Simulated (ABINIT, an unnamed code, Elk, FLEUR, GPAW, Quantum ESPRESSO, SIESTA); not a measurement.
# Code comparison for SrVO3 (Pm-3m, 5 atoms in the cell)

Self-consistent single point.

```yaml
crystal:
  lattice:
    - [3.96916, 0.00000, 0.00000]
    - [0.00000, 3.96916, 0.00000]
    - [0.00000, 0.00000, 3.96916]
  atoms:
    - { symbol: Sr, position: [0.00000, 0.00000, 0.00000] }
    - { symbol: V, position: [0.50000, 0.50000, 0.50000], spin: 2.0 }
    - { symbol: O, position: [0.50000, 0.00000, 0.50000] }
    - { symbol: O, position: [0.00000, 0.50000, 0.50000] }
    - { symbol: O, position: [0.50000, 0.50000, 0.00000] }
```
(The spins are starting values, not results.)

All programs got the same cell, k-point mesh and kind of occupations, and all but Elk the same starting moments; Elk's run was started with a local magnetic field on V that fades over the cycles (in the unnamed code's words: kpoints.mp_grid.grid = 7 7 7; magnetization.spin_polarized = true; scf.occupations.method = gaussian; scf.occupations.width = 0.1 eV); potentials, basis and cutoffs are each program's usual ones.

```
code                                                                                                                                model  size of the net moment (μB/atom)  k-points           cutoff
----------------  -----------------------------------------------------------------------------------------------------------------------  --------------------------------  --------  ---------------
Elk                                        PBE, all-electron FP-LAPW, Elk's shipped species files, APW+lo basis with extra local orbitals                              0.00        20       rgkmax 7.5
SIESTA            GGA PBE, numerical atomic orbitals DZP, PseudoDojo PBE standard norm-conserving potentials (rewritten from UPF to PSML)                              0.18       172      grid 300 Ry
unnamed                                                                                                            PBE, default PAW files                              0.17        20          default
ABINIT                                                           PBE, norm-conserving pseudopotentials (PseudoDojo nc-sr-05 PBE standard)                              0.18        20          1143 eV
GPAW                                                                                         PBE, GPAW PAW datasets PBE (gpaw-data 1.0.1)                              0.17        20           900 eV
Quantum ESPRESSO                                                          PBE, PseudoDojo standard norm-conserving (PBE) pseudopotentials                              0.18        20            85 Ry
FLEUR                                                                        PBE, all-electron FLAPW (FLEUR), scalar-relativistic valence                              0.17        20  Kmax 4.7 1/bohr
```

The net moments differ, which can mean other magnetic states; other values may part for that reason too.

The spread over the programs that give each value: size of the net moment within 0.18 μB/atom.

The starting cell comes from a database of computed structures (which also holds hypothetical and non-ambient phases and stackings), without a prior relaxation at this level. Its lattice was rescaled by a random factor within 2.5 % of one. On the unnamed code's run: With one magnetic atom in the cell only a parallel order is possible. In the base run, with a pressure of about -12 GPa the cell is away from its equilibrium volume at this level.

Problem. Why do the programs differ, and what cannot be compared?

Solution. The one large difference is of magnetic state: Elk's run, started by a fading field instead of a set moment, ended without a net moment, the others ferromagnetic with 0.17 to 0.18 μB/atom, so Elk's values belong to another state and can't be compared with theirs as a test of potentials or basis. The small differences among the other programs can come from the potentials, where these differ, and from what each basis and cutoff leave unconverged. The zero of total energies and Fermi levels follows the potentials and each program's conventions, so they are not compared here. SIESTA uses small atom-centred bases, whose incompleteness enters pressures, forces and empty levels differently from a plane-wave cutoff. Elk and FLEUR treat all electrons, but the usual bases taken here (sphere radii, linearisation, local orbitals, empty states) were not tested for convergence, so the values are no reference for the others. Site moments depend on each program's spheres or projections; the total moment of the cell does not. The programs reduce the same mesh by symmetry to different extents, which changes the work and not the result.

The unnamed code is a quantum-chemistry and plane-wave program.

Keys are those of the unnamed code.
